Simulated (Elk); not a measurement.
A self-consistent single point of NaSe in a hypothetical rock-salt cell (Fm-3m, 2 atoms in the cell) with Elk. The known compound of this composition holds Se–Se pairs instead. The run is spin-unpolarised: with an odd number of electrons in the cell, a magnetic state may lie lower, and none was tried.

Computed with PBEsol, all-electron FP-LAPW, Elk's shipped species files, default APW+lo basis (Elk).

```
NaSe
1.0
    0.00000     2.99326     2.99326
    2.99326     0.00000     2.99326
    2.99326     2.99326     0.00000
Na Se
1 1
Direct
  0.00000   0.00000   0.00000
  0.50000   0.50000   0.50000
```

Reference input (self-consistent single point, DFT, PBEsol, all-electron FP-LAPW, Elk's shipped species files, default APW+lo basis): xctype = 22; rgkmax = 7; stype = 1; swidth = 0.00999582 Ha; ngridk = 9 9 9. This run's input differs from it in these lines:

```diff
@@ -13,3 +13,3 @@
 swidth
-  0.00999582
+  0.00367493
 
@@ -30,3 +30,3 @@
 ngridk
-  9 9 9
+  11 11 11
```

Output (repeated stretches shortened):

```
│ Self-consistent loop started │
│ Loop number : 1 │
 total energy                :     -2593.10703171
│ Loop number : 2 │
 total energy                :     -2593.09138012
RMS change in Kohn-Sham potential (target) :   0.7100518254     (  0.1000000000E-05)
Absolute change in total energy (target)   :   0.1565159461E-01 (  0.1000000000E-03)
│ Loop number : 3 │
 total energy                :     -2591.96032815
RMS change in Kohn-Sham potential (target) :   0.3624768805     (  0.1000000000E-05)
Absolute change in total energy (target)   :    1.134964864     (  0.1000000000E-03)
│ Loop number : 4 │
   [... lines left out ...]
Absolute change in total energy (target)   :   0.6194458338E-03 (  0.1000000000E-03)
│ Loop number : 12 │
 total energy                :     -2590.72115181
RMS change in Kohn-Sham potential (target) :   0.1140564174E-06 (  0.1000000000E-05)
Absolute change in total energy (target)   :   0.1526642636E-03 (  0.1000000000E-03)
│ Loop number : 13 │
 total energy                :     -2590.72115448
RMS change in Kohn-Sham potential (target) :   0.7022288094E-07 (  0.1000000000E-05)
Absolute change in total energy (target)   :   0.3549305302E-04 (  0.1000000000E-03)
Convergence targets achieved

│ Loop number : 14 │

Energies :
 Fermi                       :     0.147411071370E-01
 total energy                :     -2590.72115578

Density of states at Fermi energy :    115.7678157
 (states/Hartree/unit cell)

Estimated indirect band gap :   0.1506662842E-02
 from k-point     40 to k-point     30
Estimated direct band gap   :   0.3259515707E-02
 at k-point     11

Charges :
 core                        :    20.00000000
 valence                     :    25.00000000
 interstitial                :    2.642949287
 muffin-tins (core leakage)
  species :    1 (Na)
   atom    1                 :    10.05091411     (   0.000000000    )
  species :    2 (Se)
   atom    1                 :    32.30613660     (  0.5790611396E-04)
 total in muffin-tins        :    42.35705071
 total calculated charge     :    44.98905341
 total charge                :    45.00000000
 error                       :   0.1094659399E-01

│ Self-consistent loop stopped │
```

The run converged in 14 iterations. The count includes the last loop, which Elk runs after its targets are met. Against the reference run the total energy goes down by 5.8 meV/atom.

The starting cell comes from a database of computed structures (which also holds hypothetical and non-ambient phases and stackings), without a prior relaxation at this level. Values depend on the basis (sphere radii, cutoffs, local orbitals), which need not be converged. The run gives no clean gap (levels at the Fermi energy touch, overlap or are partly filled at this smearing), which alone does not show that the compound is a metal. The log's line on a gap gives a spacing of levels on this mesh, which the program prints for metals too.
